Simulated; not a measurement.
**Several settings converged on a (111) slab of Na2S (cut from a parent of space group no. 225; 9 atoms in the cell)**

```yaml
crystal:
  lattice:
    - [4.61060, 0.00000, 0.00000]
    - [2.30530, 3.99290, 0.00000]
    - [0.00000, 0.00000, 23.41138]
  atoms:
    - { symbol: Na, position: [0.00000, 0.00000, 0.29900] }
    - { symbol: Na, position: [0.66667, 0.66667, 0.37940] }
    - { symbol: Na, position: [0.33333, 0.33333, 0.45980] }
    - { symbol: Na, position: [0.00000, 0.00000, 0.54020] }
    - { symbol: Na, position: [0.66667, 0.66667, 0.62060] }
    - { symbol: Na, position: [0.33333, 0.33333, 0.70100] }
    - { symbol: S, position: [0.33333, 0.33333, 0.33920] }
    - { symbol: S, position: [0.66667, 0.66667, 0.50000] }
    - { symbol: S, position: [0.00000, 0.00000, 0.66080] }
```

Base method: PBE (plane waves, PAW).

Base settings: basis.ecutwfc = 30.9 Ry; kpoints.mp_grid.grid = 6 6 1; hamiltonian.xc = pbe; hamiltonian.pseudopotentials = {kind: paw} (the program's default PAW files); scf.occupations.method = fermi_dirac; scf.occupations.width = 0.0015 Ry.

The count of work is k-points × plane waves × bands × iterations; it is no time. 

**The k-point mesh**

Only quantities that move along the ladder and can be compared are tabulated.

```tsv
kpoints.mp_grid.grid	free energy less the last step's (meV/atom)	largest difference of a force vector from the last step's (eV/Å)	gap on the mesh (eV)	count of work / last
2 2 1	55.94	0.052	2.211	0.078
3 3 1	5.48	0.006	2.274	0.10
4 4 1	0.76	0.001	2.284	0.13
5 5 1	0.12	0.000	2.286	0.17
6 6 1	0.02	0.000	2.286	0.23
7 7 1	0.00	0.000	2.286	0.27
8 8 1	0.00	0.000	2.286	0.33
10 10 1	0.00	0.000	2.286	0.47
11 11 1	0.00	0.000	2.286	0.53
13 13 1	0.00	0.000	2.286	0.70
16 16 1	0.00	0.000	2.286	1.0
```

Coarsest kpoints.mp_grid.grid that holds the free energy within 0.5 meV/atom of the last step, with all finer ones: 5 5 1, at 0.17 of the last step's count of work; the step before is off by 0.76 meV/atom.

Coarsest kpoints.mp_grid.grid that holds the forces within 0.005 eV/Å of the last step, with all finer ones: 4 4 1, at 0.13 of the last step's count of work; the step before is off by 0.006 eV/Å.

**The depth of the slab**

On a (111) slab of Na2S (cut from a parent of space group no. 225; 3 atoms in the cell), and deeper slabs.

The mesh stays at the base's, so the ladder's end is converged at best in this setting alone.

Only quantities that move along the ladder and can be compared are tabulated.

```tsv
atoms	gap on the mesh (eV)	count of work / last
3	2.188	0.043
6	2.248	0.100
9	2.286	0.18
12	2.311	0.32
15	2.327	0.46
18	2.338	0.62
24	2.351	1.0
```

State of the gap on the mesh at the end of the ladder: still drifting one way, by 0.024 eV over the last two steps, so the last step is no safe reference.

On the base run: the starting cell has typed, rounded lattice constants, without a prior relaxation at this level. The slab is cut from that crystal, and its faces are unrelaxed. Its lattice was rescaled by up to half a per cent. Spin polarisation is off, though cut faces can carry moments; a gap of a slab can lie between surface states.

Keys are those of the program.
